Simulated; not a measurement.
The reference is TiN in the rock salt structure (space group Fm-3m, No. 225; a = 4.248 Å; relaxed with 0.1 eV smearing). Axes: x, y, z lie along the cube axes.

(Cell as relaxed with PBE.)

Levels (PAW): PBE (420 eV, scalar-relativistic without spin-orbit coupling); r2SCAN (500 eV, no SOC).

Each level relaxes its own structure.

| base | PBE | r2SCAN |
|---|---|---|
| volume per atom | 9.58 Å³ | 9.48 Å³ |
| lattice parameter a | 4.248 Å | 4.233 Å |
| band gap | zero | zero |

Now apply this change: compressive biaxial strain of 4.72 % in the plane normal to [001], as in epitaxy on a mismatched substrate; the out-of-plane cell vector and the atoms relax.

| quantity | PBE | r2SCAN |
|---|---|---|
| energy relative to the base (free energy F) | +105 meV/atom | +110 meV/atom |
| mean in-plane stress (compression positive) | +41.7 GPa | +44.4 GPa |
| ratio −ε⊥/ε∥ | 0.47 | 0.47 |

PBE's energy relative to the base lies 5.6 meV/atom below r2SCAN's; PBE's in-plane stress lies 2.64 GPa below r2SCAN's; the two agree on the ratio −ε⊥/ε∥. Neither level is exact; r2SCAN is the comparison here, not a measurement.

No phonon test of stability was made. The final runs are not spin-polarised. An odd electron count without spin: TiN.
